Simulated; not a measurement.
```
CELL_PARAMETERS angstrom
      4.07074     0.00000     0.00000
      0.00000     4.07074     0.00000
      0.00000     0.00000    33.19487
ATOMIC_POSITIONS crystal
  La 0.00000 0.00000 0.00499
  O  0.50000 0.50000 0.99137
  Sc 0.50000 0.50000 0.06131
  O  0.50000 0.00000 0.04802
  O  0.00000 0.50000 0.04802
  La 0.00000 0.00000 0.13854
  O  0.50000 0.50000 0.12100
  Sc 0.50000 0.50000 0.19284
  O  0.50000 0.00000 0.18058
  O  0.00000 0.50000 0.18058
  La 0.00000 0.00000 0.27029
  O  0.50000 0.50000 0.25264
  Sc 0.50000 0.50000 0.32460
  O  0.50000 0.00000 0.31234
  O  0.00000 0.50000 0.31234
  La 0.00000 0.00000 0.40159
  O  0.50000 0.50000 0.38435
  Sc 0.50000 0.50000 0.45496
  O  0.50000 0.00000 0.44291
  O  0.00000 0.50000 0.44291
  Na 0.00000 0.00000 0.52523
  O  0.50000 0.50000 0.51673
  Ta 0.50000 0.50000 0.57464
  O  0.50000 0.00000 0.57615
  O  0.00000 0.50000 0.57615
  Na 0.00000 0.00000 0.63611
  O  0.50000 0.50000 0.63573
  Ta 0.50000 0.50000 0.69423
  O  0.50000 0.00000 0.69530
  O  0.00000 0.50000 0.69530
  Na 0.00000 0.00000 0.75231
  O  0.50000 0.50000 0.75466
  Ta 0.50000 0.50000 0.81349
  O  0.50000 0.00000 0.81439
  O  0.00000 0.50000 0.81439
  Na 0.00000 0.00000 0.86848
  O  0.50000 0.50000 0.87360
  Ta 0.50000 0.50000 0.93338
  O  0.50000 0.00000 0.93485
  O  0.00000 0.50000 0.93485
```

The numbers are results of PBE (plane waves to 420 eV, PAW), not measurements. Spin–orbit coupling is left out; the runs are not spin-polarised. Its k-point mesh 9×9×1, Fermi–Dirac width 0.05 eV.

Q: This cell holds two materials in layers. Name them. How far is the tantalum compound strained on this lattice, and can a bulk-like band offset be read from the cell?

A: A (001) superlattice of 4 unit cells of LaScO3 and 4 of NaTaO3 (both in the cubic perovskite type), in-plane lattice that of LaScO3; the cell holds La4O24Sc4Na4Ta4 (LaScO3 and NaTaO3 held in this type, which need not be the stable form; untilted, as the cell's symmetry holds it, where a distortion can lie lower; ending in P4mm with a mean c/a of 1.02, so no longer cubic).
The strain of bulk NaTaO3 held on this lattice, in plane and along the normal is +2.36 %, then -0.72 %. No bulk-like band offset can be read, since the middle of a layer isn't like its bulk: by formal charges, ScO2 (−1) meets NaO (−1) at one interface and TaO2 (+1) meets LaO (+1) at the other, and the planes rumple.
